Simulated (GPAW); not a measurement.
GPAW is run on the (101) slab of Ni3Si (cut from a parent of space group no. 221; 12 atoms in the cell), and the run fails. The aim is a self-consistent single point with DFT PBE, plane waves, GPAW PAW datasets PBE (gpaw-data 1.0.1).

Cell that was meant: a = 3.5451 Å, b = 5.0135 Å, c = 16.2049 Å, α = 90.00°, β = 90.00°, γ = 90.00°.

Part of the input:

```python
              cell=[[3.545100, 0.000000, 0.000000],
                    [0.000000, 5.013529, 0.000000],
                    [0.000000, 0.000000, 16.204900]],
              scaled_positions=[[0.000000, 3.133456, 6.240993],
                                [0.000000, 0.626691, 8.722903],
                                [0.000000, 3.133456, 11.204894],
                                [1.772550, 1.880073, 5.000006],
                                [0.000000, 0.626691, 6.240993],
                                [1.772550, 4.386838, 5.000006],
                                [1.772550, 4.386838, 7.481997],
                                [0.000000, 3.133456, 8.722903],
                                [1.772550, 1.880073, 7.481997],
                                [1.772550, 1.880073, 9.963907],
                                [0.000000, 0.626691, 11.204894],
                                [1.772550, 4.386838, 9.963907]],
              pbc=(True, True, False))

calc = GPAW(mode=PW(800),
```

Output (repeated stretches shortened):

```
Input parameters:
  convergence: {forces: 0.001}
  kpts: {gamma: True,
         size: (5, 4, 1)}
  maxiter: 120
  mode: {ecut: 800.0,
         name: pw}
  nbands: -18
  occupations: {name: marzari-vanderbilt,
                width: 0.136}
  poissonsolver: {dipolelayer: xy}
  symmetry: {symmorphic: False,
             tolerance: 0.0005}
  xc: PBE

species:
   [... lines left out ...]
Number of atomic orbitals: 120
Number of bands in calculation: 96
Number of valence electrons: 156
Bands to converge: occupied

Density initialized from atomic densities
  96 bands from LCAO basis set

Atomic positions and initial magnetic moments

Positions:
   0 Si     0.000000   15.709673  101.134667    ( 0.0000,  0.0000,  0.0000)
   1 Si     0.000000    3.141934  141.353771    ( 0.0000,  0.0000,  0.0000)
   2 Si     0.000000   15.709673  181.574187    ( 0.0000,  0.0000,  0.0000)
   3 Ni     6.283867    9.425801   81.024597    ( 0.0000,  0.0000,  0.0000)
   4 Ni     0.000000    3.141934  101.134667    ( 0.0000,  0.0000,  0.0000)
   5 Ni     6.283867   21.993540   81.024597    ( 0.0000,  0.0000,  0.0000)
   6 Ni     6.283867   21.993540  121.245013    ( 0.0000,  0.0000,  0.0000)
   7 Ni     0.000000   15.709673  141.353771    ( 0.0000,  0.0000,  0.0000)
   8 Ni     6.283867    9.425801  121.245013    ( 0.0000,  0.0000,  0.0000)
   9 Ni     6.283867    9.425801  161.464117    ( 0.0000,  0.0000,  0.0000)
  10 Ni     0.000000    3.141934  181.574187    ( 0.0000,  0.0000,  0.0000)
  11 Ni     6.283867   21.993540  161.464117    ( 0.0000,  0.0000,  0.0000)

Unit cell:
           periodic     x           y           z      points  spacing
  1. axis:    yes    3.545100    0.000000    0.000000    24     0.1477
  2. axis:    yes    0.000000    5.013529    0.000000    35     0.1432
  3. axis:    no     0.000000    0.000000   16.204900   108     0.1500

  Lengths:   3.545100   5.013529  16.204900
  Angles:   90.000000  90.000000  90.000000

Effective grid spacing dv^(1/3) = 0.1470

Traceback (most recent call last):
   [... frames left out ...]
numpy.linalg.LinAlgError: The leading minor of order 109 of B is not positive definite. The factorization of B could not be completed and no eigenvalues or eigenvectors were computed.

The above exception was the direct cause of the following exception:

Traceback (most recent call last):
   [... frames left out ...]
ValueError: Too few plane waves or grid points
```

Task: Read the log: what does the program object to, and what is the fix?

Result: The fault is fractional and Cartesian coordinates mixed up; here the program stops on it instead of giving results. To fix it, make label and numbers agree, by changing either. The program stopped with an error.

An input that runs soundly differs in these lines (not the only fix; some lines may just follow from the change or write a value another way):
```diff
-              scaled_positions=[[0.000000, 3.133456, 6.240993],
-                                [0.000000, 0.626691, 8.722903],
-                                [0.000000, 3.133456, 11.204894],
-                                [1.772550, 1.880073, 5.000006],
-                                [0.000000, 0.626691, 6.240993],
-                                [1.772550, 4.386838, 5.000006],
-                                [1.772550, 4.386838, 7.481997],
-                                [0.000000, 3.133456, 8.722903],
-                                [1.772550, 1.880073, 7.481997],
-                                [1.772550, 1.880073, 9.963907],
-                                [0.000000, 0.626691, 11.204894],
-                                [1.772550, 4.386838, 9.963907]],
+              scaled_positions=[[0.000000, 0.625000, 0.385130],
+                                [0.000000, 0.125000, 0.538288],
+                                [0.000000, 0.625000, 0.691451],
+                                [0.500000, 0.375000, 0.308549],
+                                [0.000000, 0.125000, 0.385130],
+                                [0.500000, 0.875000, 0.308549],
+                                [0.500000, 0.875000, 0.461712],
+                                [0.000000, 0.625000, 0.538288],
+                                [0.500000, 0.375000, 0.461712],
+                                [0.500000, 0.375000, 0.614870],
+                                [0.000000, 0.125000, 0.691451],
+                                [0.500000, 0.875000, 0.614870]],
```

With that input, the run converged in 41 iterations: free energy E − TS (from the program's reference atoms) -81.7397 eV; Fermi level (on the code's own zero) 1.95 eV; largest force (vector length) 1.186 eV/Å (DFT PBE, plane waves, GPAW PAW datasets PBE (gpaw-data 1.0.1)).

On the sound input: the starting cell has typed, rounded lattice constants, without a prior relaxation at this level. The slab is cut from that crystal, and its faces are unrelaxed. Its lattice was rescaled in the plane by a random factor within 2.5 % of one. Spin polarisation is off. Forces in this geometry exceed 1 eV/Å. Without a gap this mesh is coarse (it stands for a supercell whose shortest in-plane vector is 18 Å).
